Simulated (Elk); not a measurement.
A self-consistent single point of FePt (P4mm, 2 atoms in the cell) with Elk.

Level of theory: PBE, all-electron FP-LAPW, Elk's shipped species files, default APW+lo basis (Elk).

```xyz
2
Lattice="2.7336 0.0000 0.0000 0.0000 2.7336 0.0000 0.0000 0.0000 3.7285" Properties=species:S:1:pos:R:3 pbc="T T T"
Fe     0.0000     0.0000     0.0500
Pt     1.3668     1.3668     1.8643
```
Moments meant for the start (each program seeds them in its own way; μB, in the order of the atoms Fe Pt): 3.0 0.0.

Reference input (self-consistent single point, DFT, PBE, all-electron FP-LAPW, Elk's shipped species files, default APW+lo basis): xctype = 20; spinpol = true; swidth = 0.00367493 Ha; ngridk = 6 6 4; reducebf = 0.7; rmtscf = 0.87; nempty = 12 per atom; maxscl = 100; bfcmt = [[0.0, 0.0, -1.5], [0.0, 0.0, 0.0]]. This run's input differs from it in these lines:

```diff
@@ -19,3 +19,3 @@
 swidth
-  0.00367493
+  0.000367493
 
@@ -45,3 +45,3 @@
 ngridk
-  6 6 4
+  10 10 7
```

The program printed (abridged):

```
│ Self-consistent loop started │
│ Loop number : 1 │
 total energy                :     -19682.4816030
 total moment                :    1.833015948
│ Loop number : 2 │
 total energy                :     -19686.5325600
 total moment                :    2.038381252
RMS change in Kohn-Sham potential (target) :    1.658734504     (  0.1000000000E-05)
Absolute change in total energy (target)   :    4.050957023     (  0.1000000000E-03)
│ Loop number : 3 │
 total energy                :     -19683.0472476
 total moment                :    1.819532073
RMS change in Kohn-Sham potential (target) :    1.695925595     (  0.1000000000E-05)
   [... lines left out ...]
│ Loop number : 98 │
 total energy                :     -19719.6799852
 total moment                :   0.2776114466E-01
RMS change in Kohn-Sham potential (target) :   0.2422521919E-03 (  0.1000000000E-05)
Absolute change in total energy (target)   :   0.9284945296E-02 (  0.1000000000E-03)
│ Loop number : 99 │
 total energy                :     -19719.6816542
 total moment                :   0.2940349719E-01
RMS change in Kohn-Sham potential (target) :   0.2778132114E-03 (  0.1000000000E-05)
Absolute change in total energy (target)   :   0.3990239540E-02 (  0.1000000000E-03)
│ Loop number : 100 │
Reached self-consistent loops maximum

Energies :
 Fermi                       :     0.382671606260
 xc effective B-field        :    -0.877178051461E-03
 external B-field            :      0.00000000000
 total energy                :     -19719.6862179
 (external B-field energy excluded from total)

Density of states at Fermi energy :    164.2985840
 (states/Hartree/unit cell)

   [... lines left out ...]
Estimated indirect band gap :   0.7251182669E-04
Estimated direct band gap   :   0.1071716808E-02
   [... lines left out ...]

Charges :
 core                        :    58.00000000
 valence                     :    46.00000000
 interstitial                :    3.529503517
 muffin-tins (core leakage)
  species :    1 (Fe)
   atom    1                 :    24.21437793     (  0.4412115118E-10)
  species :    2 (Pt)
   atom    1                 :    76.25611855     (  0.1032437099E-02)
 total in muffin-tins        :    100.4704965
 total calculated charge     :    103.9981212
 total charge                :    104.0000000
 error                       :   0.1878801376E-02

Moments :
 interstitial                :  -0.2609618540E-03
 muffin-tins
  species :    1 (Fe)
   atom    1                 :   0.4755753375E-01
  species :    2 (Pt)
   atom    1                 :  -0.1934427588E-01
 total in muffin-tins        :   0.2821325787E-01
 total moment                :   0.2795229602E-01

│ Self-consistent loop stopped │
```

The run ended unconverged after 100 iterations. It also lost the magnetic state it was meant to start in: the Fe moment fell to about 0.05 μB, whereas L1₀ FePt, the phase run here, is a ferromagnet with a large moment on Fe. The last energy and moments are therefore not those of the ground state. 

The starting cell has typed, rounded lattice constants, without a prior relaxation at this level. Its lattice was rescaled by up to half a per cent. One atom was moved a little off its site on purpose. Spin-orbit coupling is off. Values depend on the basis (sphere radii, cutoffs, local orbitals), which need not be converged.

Cost on one core of a shared machine: roughly 8 min.
